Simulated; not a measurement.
Starting geometry of a relaxation of a model of hydrogenated amorphous carbon (C60H16), as a machine-learned potential (CHGNet) and a short ab initio anneal left it, thermal displacements included (the thermostat lags, so the frame can be far hotter than the set 300 K). It is a model cell: composition and starting density were chosen by hand, and all elements were melted together.

```xyz
76
Lattice="8.6828 0.0000 0.0000 0.0000 8.6828 0.0000 0.0000 0.0000 8.6828" Properties=species:S:1:pos:R:3 pbc="T T T"
C      5.4177     6.6286     4.8840
C      1.5708     0.6263     5.2255
C      6.8200     3.1695     5.6550
C      0.4392     2.9992     3.3714
C      2.4175     3.5406     4.7448
C      7.7259     6.2921     5.2060
C      6.4333     6.5591     5.7098
C      0.9660     4.5787     8.1832
C      4.3904     0.4389     6.6378
C      2.9005     3.1757     8.5090
C      3.7343     1.1201     7.6436
C      6.8516     0.9975     0.2424
C      1.8873     6.7412     4.6819
C      5.8103     0.3902     2.3098
C      8.0849     2.0295     3.7553
C      8.3654     6.6803     1.4536
C      4.0685     2.4630     8.0956
C      7.9286     1.3647     7.8292
C      2.4356     8.5436     0.7339
C      1.8221     1.0588     3.9505
C      7.3462     4.4938     0.1852
C      5.4363     4.2692     1.3885
C      2.7493     0.0472     8.1021
C      2.3603     3.1994     1.1424
C      2.2083     0.1956     3.0969
C      8.6337     3.7620     8.5437
C      7.5591     6.0291     0.5479
C      4.4547     1.0074     2.2577
C      4.2234     2.3796     2.4850
C      7.5316     7.9802     3.2814
C      6.9460     0.1888     1.3185
C      5.9855     4.0565     8.6327
C      0.8821     6.0934     2.3135
C      6.9421     2.1907     4.4211
C      1.7786     7.9661     5.6590
C      1.8684     2.5190     3.5525
C      5.3047     3.0905     7.7771
C      2.1527     3.9165     7.5260
C      5.9600     2.5639     6.4239
C      5.4381     1.2667     5.9146
C      2.9691     0.2349     1.9999
C      6.0479     1.0924     4.5675
C      1.0179     6.5338     3.5896
C      8.6549     2.6064     7.6196
C      0.4776     2.9274     6.2913
C      8.2543     7.0175     4.0665
C      8.5144     5.0994     5.5826
C      6.3752     0.1666     3.5152
C      8.0419     3.9722     5.9287
C      3.8894     7.7490     6.3157
C      1.8179     3.5994     6.0670
C      4.2218     6.8963     5.2561
C      5.1128     3.6113     2.5204
C      3.1271     5.9893     4.8026
C      2.5859     7.6923     7.0279
C      3.4051     4.6857     4.3347
C      4.5703     4.6616     3.5329
C      7.9815     8.0300     1.8323
C      5.4867     5.6373     3.6923
C      2.8264     2.7842     2.3173
H      8.3536     1.0985     3.2155
H      5.6737     5.5092     1.5200
H      6.4684     6.4243     6.8263
H      6.8123     6.8183     0.1914
H      8.6268     0.6649     7.4656
H      2.0082     7.5780     0.7843
H      6.2942     1.9535     0.5021
H      0.8800     5.3670     5.6653
H      2.2327     6.7334     7.3893
H      0.1455     3.9363     3.8623
H      0.2997     3.2239     2.3565
H      1.0906     5.3701     0.1249
H      1.8778     5.6640     2.0196
H      6.4787     5.1769     3.4495
H      1.3052     3.5151     1.2788
H      1.8521     1.3399     5.9205
```

The numbers are results of PBE-D3(BJ), scalar-relativistic without spin-orbit coupling (plane waves to 420 eV, PAW), not measurements. Sampling: one k-point at (1/4, 1/4, 1/4); Fermi-Dirac width 0.05 eV; no spin polarisation. The cell may change its volume, not its shape.

Cut-offs for bonds: C-C 1.74 Å, C-H 1.30 Å, H-H 0.90 Å.

What does the relaxation do?

The energy falls by 167 meV/atom in 13 steps, and the largest force component goes from 6.85 to 0.029 eV/Å. Self-consistency was reached. The volume changes by +0.4 %, to 657.2 Å³ (the energy change holds a step of up to some meV/atom where a fresh plane-wave basis is taken at the new cell). Stress components of up to 3.1 GPa stay. Mean coordination at one set of cut-offs (metal atoms count anions alone where O, N, F or Cl are present): C 3.03 to 3.03, H 1.00 to 1.00. A later run seeded with moments lost them.

Which 12 atoms move most, and how (Å, apart from the cell's own change and a common shift)?


```tsv
atom	dx	dy	dz
H68	-0.13	0.07	0.67
H61	-0.27	0.27	-0.42
H75	-0.09	-0.41	-0.26
H64	-0.20	-0.34	0.20
C58	-0.31	-0.28	0.13
H63	-0.16	0.37	0.07
C53	-0.31	0.13	-0.17
C25	0.25	0.21	-0.11
C15	-0.06	0.19	-0.28
C12	0.32	0.02	0.11
C47	-0.06	0.19	0.28
C18	0.26	-0.08	0.18
```
